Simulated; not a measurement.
Checking a run of the unnamed code on TiCo3 (P6_3/mmc, 8 atoms in the cell). The aim is a self-consistent single point with DFT, PBEsol, plane waves, PAW files made with PBE.

The input file:

Unnamed-code input:
```yaml
# TiCo3
crystal:
  lattice:
    - [5.138742, 0.000000, 0.000000]
    - [-2.569371, 4.450281, 0.000000]
    - [0.000000, 0.000000, 4.322473]
  atoms:
    - { symbol: Ti, position: [0.333333, 0.666667, 0.250000], spin: 1.0 }
    - { symbol: Ti, position: [0.666667, 0.333333, 0.750000], spin: 1.0 }
    - { symbol: Co, position: [0.838370, 0.161630, 0.250000], spin: 3.0 }
    - { symbol: Co, position: [0.161630, 0.838370, 0.750000], spin: 3.0 }
    - { symbol: Co, position: [0.676740, 0.838370, 0.750000], spin: 3.0 }
    - { symbol: Co, position: [0.323260, 0.161630, 0.250000], spin: 3.0 }
    - { symbol: Co, position: [0.838370, 0.676740, 0.250000], spin: 3.0 }
    - { symbol: Co, position: [0.161630, 0.323260, 0.750000], spin: 3.0 }
basis:
  ecutwfc: 170.0
kpoints:
  mp_grid:
    grid: [7, 7, 7]
hamiltonian:
  xc: pbesol
  pseudopotentials:
    paw: { folder: ./paw }
    kind: paw
magnetization:
  spin_polarized: true
scf:
  occupations:
    method: methfessel_paxton
    width: 0.1
output:
  forces: true
  eigenvalues: true
  stress: true
```

Output (repeated stretches shortened):

```
   [... lines left out ...]
Basis set: ecut = 170 eV, 501 PW (Γ), exchange–correlation on 48×48×40 points (8 copies of the dense FFT grid, shifted against one another)
Bands: 88, of which v1, the nominal top of the filled ones, is band 63 counted from 1 (62 counted from 0)
Symmetry: 24 space group operations
Space group: P63/mmc (ITA 194), of the structure as read, at distance tolerance 4.6e-5 Å
Magnetic group: BNS 194.263 (UNI 1493), of the structure as read, at distance tolerance 4.6e-5 Å
k-points: 32 of 343
PAW frozen core: Ti, regenerated for the run's functional, and the local potential with it
PAW frozen core: Co, regenerated for the run's functional, and the local potential with it
Initial density: superposition of atomic densities (chi_scale 0.1, normalization cell)
Starting moments: Σ|m| = 20 μB on 8 of 8 sites
Initial wavefunctions: pseudopotential atomic-orbital guess
Eigensolver: davidson
Functional: x = pbesol(κ = 0.804, μ = 0.12345679012345678), c = pbesol(β = 0.046)
SCF iter   1: F=—  HF=-35395.471466 eV  |F-HF|=—  |Δ(HF+E_count)|=         —  Δρ=5.42e-1 (↑5.42e-1 ↓1.01e-1)  dr2=1.68e2  dr2_m=6.38e1  M=3.326 μB ∫|m|=4.200 μB  β_m=0.30  ethr=3.10e-3  ⟨swp⟩=4.2  Hψ=16062  notcnv=0  defer=14
Mixer restart at iter 1: flushing history
all-band conjugate gradients solve this SCF's bands
preconditioner: auto → Kerker (q_TF=auto, 2.841 Å⁻¹)
   [... lines left out ...]
SCF iter  41: F=-35307.551179 eV  HF=-35307.551179 eV  |F-HF|=2.42e-9  |Δ(HF+E_count)|=   2.21e-8  S|Δr|=    0.00e0  Δρ=2.30e-6 (↑2.24e-6 ↓2.30e-6)  dr2=4.37e-9  dr2_m=2.93e-9  M=0.358 μB ∫|m|=0.482 μB  β_m=0.76  ethr=1.00e-12  ⟨swp⟩=2.0  Hψ=9947  notcnv=0
SCF iter  42: F=-35307.551179 eV  HF=-35307.551179 eV  |F-HF|=1.56e-8  |Δ(HF+E_count)|=   9.13e-9  S|Δr|=    0.00e0  Δρ=2.26e-6 (↑2.26e-6 ↓2.17e-6)  dr2=1.94e-8  dr2_m=1.03e-10  M=0.360 μB ∫|m|=0.484 μB  ethr=1.00e-12  ⟨swp⟩=2.9  Hψ=10601  notcnv=0
SCF 1 converged in 42 iterations: F = -35307.551179 eV  dr2 = 1.94e-8
   [... lines left out ...]
WARN: the starting moments were not kept: the SCF closed with an absolute magnetisation of 4.8e-1 μB, where they sum to 20 μB in size (8 sites) …
Absolute magnetization: 0.4839 μB (∫|ρ↑−ρ↓|, with the PAW one-centre terms)
Free energy (F): -35307.551179 eV
Fermi energy:    15.294094 eV
   [... lines left out ...]
  atom   8  Co    -0.00000000    -2.26478169     0.00000000
--- Stress (GPa, compression-positive) ---
     -128.697381       0.000000       0.000000
        0.000000    -128.697381       0.000000
        0.000000       0.000000    -128.604526
  P = ⅓ Tr σ = -128.6664 GPa (-1286.664 kbar)
  The stress holds the Pulay correction. Without it, at fixed plane waves, as pw.x and ABINIT print it: P = -1229.8802 GPa
```

**Question.** Can these results be used? Check the input.

**Answer.** The run is not sound. The fault is a basis or grid far too coarse for these potentials. The error of an incomplete plane-wave basis or grid does not cancel at such settings. To fix it, restore the cutoff that the potentials need and check convergence. The run converged in 42 iterations without an error; against the sound input the free energy rises by 25.0 eV/atom, the pressure goes from -16.85 to -128.7 GPa, the largest force goes from 0.038 to 2.265 eV/Å and the size of the net moment goes from 0.71 to 0.04 μB/atom. At a fixed set of plane waves, without the program's Pulay estimate, the pressure is -1229.88 GPa against -16.93 GPa.

An input that runs soundly differs in these lines (not the only fix; some lines may just follow from the change or write a value another way):
```diff
-basis:
-  ecutwfc: 170.0
```

With that input, the run converged in 16 iterations: free energy E − TS (on the zero of these files) -35507.2157 eV; Fermi level (on the code's own zero) 16.57 eV; pressure -16.85 GPa; largest force (vector length) 0.038 eV/Å; size of the cell's spin moment 5.71 μB (DFT, PBEsol, plane waves, PAW files made with PBE).

On the sound input: the starting cell comes from a database of computed structures (which also holds hypothetical and non-ambient phases and stackings), without a prior relaxation at this level. Its lattice was rescaled by a random factor within 2.5 % of one. The magnetic order is the one reached from the typed start; others were not searched systematically. The program warned that a starting moment was not kept. With a pressure of about -17 GPa the cell is away from its equilibrium volume at this level. The unnamed code's pressure includes its estimate of the finite-basis (Pulay) stress.
